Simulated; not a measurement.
The complex Al vacancy + In on the Al site in fcc Al (the Al site; Al 2.86 Å away) and its isolated parts, neutral cells.

Calculation: PBE, PAW (plane waves to 420 eV). Set-up: 108-site cell; 4×4×4 shifted k-points; no spin–orbit coupling; energies good to tenths of an eV; the relaxation kept the symmetry of the starting site.

| defect | charge | E_f, elements as references (eV) |
|---|---|---|
| Al vacancy | 0 | 0.58 |
| In on the Al site | 0 | 0.79 |

### Question
Is the complex bound, and by how much?

### Answer
The complex has E_f = 1.16 eV: 0.58 + 0.79 − (1.16) = 0.21 eV, bound.
